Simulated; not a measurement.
# Smallest direct gap on the k points sampled of SrLaAlO4 (I4mm, No. 107, 7 atoms in the cell; start mp-1218184) at several levels of theory

No measured value is used here.

```
level (code)         value (eV)
-------------------  ----------
LDA               3.19
PBEsol+SOC        3.16
r²SCAN+SOC           ?
HSE06+SOC         4.75
PBE0              5.55
```

What belongs in the gaps?


- r²SCAN+SOC, value (eV): 3.72

At these levels the smallest gap is indirect and lower: LDA 2.99, PBEsol+SOC 2.99, r²SCAN+SOC 3.53, HSE06+SOC 4.55, PBE0 5.32 eV. Computed values are for a static lattice. Levels without +SOC have no spin–orbit coupling; where heavier elements are present it shifts gaps, mostly down, and can invert bands.  Values are at the PBEsol cell. Cutoffs and k meshes differ between the levels. The program's density-functional and Hartree–Fock values are scalar-relativistic unless marked +SOC, with PAW data made under PBE.

A start named mp-… is a Materials Project structure, which need not be a measured phase.
